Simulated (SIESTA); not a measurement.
SIESTA 5.4.2, DFT, PBE, numerical atomic orbitals DZP, PseudoDojo PBE standard norm-conserving (rewritten from UPF to PSML): a series of growing systems, each on 32 ranks. The k mesh and basis are held over the series and aren't claimed converged, least of all for the small cells.

```
Quantity                                     Result
---------------------  ----------------------------
task                                            scf
k mesh                                        2×2×1
PAO.BasisSize                                   DZP
PAO.EnergyShift                             0.01 Ry
MeshCutoff                                   300 Ry
ElectronicTemperature                        1000 K
MaxSCFIterations                                200
SCF.Mixer.Method                              Pulay
SCF.Mixer.Weight                                0.1
SCF.Mixer.History                                 6
SCF.DM.Tolerance                             0.0001
Diag.ParallelOverK                            false
SolutionMethod                     diagon (default)
Diag.Algorithm         Divide-and-Conquer (default)
SCF.Mix                       Hamiltonian (default)
SCF.H.Tolerance                  0.001 eV (default)
SCF.Mixer.Variant                  stable (default)
```

Hardware: AMD EPYC (Zen 5), 96 cores on 1 socket, no SMT, 12 L3 cache groups.

Times are wall-clock medians of two to five runs, from launch to exit, with nothing else on the machine. Unless noted, each process is bound to its own block of adjacent cores. The times hold for this build (conda-forge: Open MPI, OpenBLAS, ScaLAPACK, ELSI, no OpenMP). Scratch files lie in a memory file system.

Measured:

```json
[
 {"system": "Cu(111) slab of 4 layers, 1x1, atoms displaced, unrelaxed, 4 atoms", "basis orbitals": "76", "electrons": "76", "real-space mesh": "24×24×216", "SCF iterations": "18", "wall time": "1.76 s", "peak memory": "3.7 GiB"},
 {"system": "Cu(111) slab of 6 layers, 1x1, atoms displaced (Cu6), unrelaxed, 6 atoms", "basis orbitals": "114", "electrons": "114", "real-space mesh": "24×24×256", "SCF iterations": "24", "wall time": "2.37 s", "peak memory": "3.7 GiB"},
 {"system": "Cu(111) slab of 8 layers, 1x1, atoms displaced (Cu8), unrelaxed, 8 atoms", "basis orbitals": "152", "electrons": "152", "real-space mesh": "24×24×300", "SCF iterations": "26", "wall time": "2.86 s", "peak memory": "3.8 GiB"}
]
```

Still to run:

```
system                                                                       basis orbitals  electrons  real-space mesh
---------------------------------------------------------------------------  --------------  ---------  ---------------
Cu(111) slab of 12 layers, 1x1, atoms displaced (Cu12), unrelaxed, 12 atoms             228        228        24×24×400
Cu(111) slab of 16 layers, 1x1, atoms displaced (Cu16), unrelaxed, 16 atoms             304        304        24×24×480
```

**Question.** Estimate time and memory of the remaining systems.

**Answer.** The two largest measured give a power of ln(2.86/2.37) / ln(8/6) = 0.65 in the count of atoms; the table sets what it predicts beside the runs. Memory hardly changes over the measured systems, so about 3.8 GiB is expected for the remaining ones too.

```json
[
 {"system": "Cu(111) slab of 12 layers, 1x1, atoms displaced (Cu12), unrelaxed, 12 atoms", "time by that power": "3.7 s", "SCF iterations": "36", "wall time": "4.75 s", "peak memory": "3.8 GiB"},
 {"system": "Cu(111) slab of 16 layers, 1x1, atoms displaced (Cu16), unrelaxed, 16 atoms", "time by that power": "4.5 s", "SCF iterations": "128", "wall time": "19.6 s", "peak memory": "3.9 GiB"}
]
```

From the smallest system to the largest the time grows as the power 1.7 of the count of atoms; from step to step the powers are 0.7, 0.7, 1.3, 4.9. The last step is so steep mainly because the SCF cycle takes 128 iterations instead of 36, not because each iteration costs much more, so these powers aren't the scaling of the solver. In the smallest, launch, exit and the like take 0.60 s of the 1.8 s. The largest part is start and exit outside the program's clock (34 %) in the smallest system and solving for the density matrix (compute_dm) (72 %) in the largest.
